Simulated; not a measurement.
## InAgTe2, response to strain

The parent structure is InAgTe₂ in the chalcopyrite structure (space group I-42d, No. 122; a = 6.5688 Å, c = 13.0031 Å). Axes: x, y, z lie along a, b, c of the conventional cell.

Strains are applied to the cell and any free atomic positions relax; under biaxial strain the out-of-plane vector relaxes too; under stress the whole cell relaxes.

Levels (PAW): PBE (420 eV, no SOC); PBEsol (420 eV, no spin-orbit coupling).

The base cell above is that of PBE; each level relaxes its own structures.

Notes on the quantities. energy relative to the base: free energy F.

| case | energy relative to the base, PBE | energy relative to the base, PBEsol |
|---|---|---|
| biaxial strain −2.80 %, plane normal [001], relaxed out of plane | +6.8 meV/atom | +7.0 meV/atom |
| biaxial strain +0.84 %, plane normal [001], relaxed out of plane | +0.6 meV/atom | +0.6 meV/atom |
| isotropic strain −2.02 % | +16 meV/atom | +18 meV/atom |
| strain tensor (xx, yy, zz, yz, xz, xy) = (+1.48, −1.22, −0.11, −0.45, +0.05, +0.49) % | +1.0 meV/atom | +1.1 meV/atom |
| uniaxial stress, 2 GPa tension along x | +16 meV/atom | +14 meV/atom |

The two levels differ by at most about 2.4 meV/atom. Near ties aside, they put the cases in the same order.

Stability under load was not tested beyond the relaxation. The final runs are not spin-polarised.
